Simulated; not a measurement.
Se_F in rock-salt LiF: one set of geometries, relaxed with PBE, evaluated (PAW, plane waves to 420 eV, 500 eV under r2SCAN) with PBE, r2SCAN.

Details: 64-site cell; 2×2×2 shifted k-points; start: the F site; charged states image-corrected; energies good to tenths of an eV; flagged in the runs: a doubtful potential alignment.

| quantity | PBE | r2SCAN |
|---|---|---|
| host gap (eV) | 8.83 | ? |
| ε(+1/0) above the VBM (eV) | 2.51 | ? |
| ε(0/−1) above the VBM (eV) | 3.79 | ? |
| largest moment on one atom at charge +1 (μB) | 0.82 | ? |
| neutral formation energy against F2 molecule in a box, trigonal Se (eV) | 8.40 | ? |
| largest moment on one atom at charge 0 (μB) | 0.39 | ? |

Problem. Given the lower rungs, what does r2SCAN give?

Solution. 
- host gap (eV), r2SCAN: 9.79
- ε(+1/0) above the VBM (eV), r2SCAN: 2.84
- ε(0/−1) above the VBM (eV), r2SCAN: 4.23
- largest moment on one atom at charge +1 (μB), r2SCAN: 0.87
- neutral formation energy against F2 molecule in a box, trigonal Se (eV), r2SCAN: 8.32
- largest moment on one atom at charge 0 (μB), r2SCAN: 0.41

The program is a quantum-chemistry and plane-wave code.
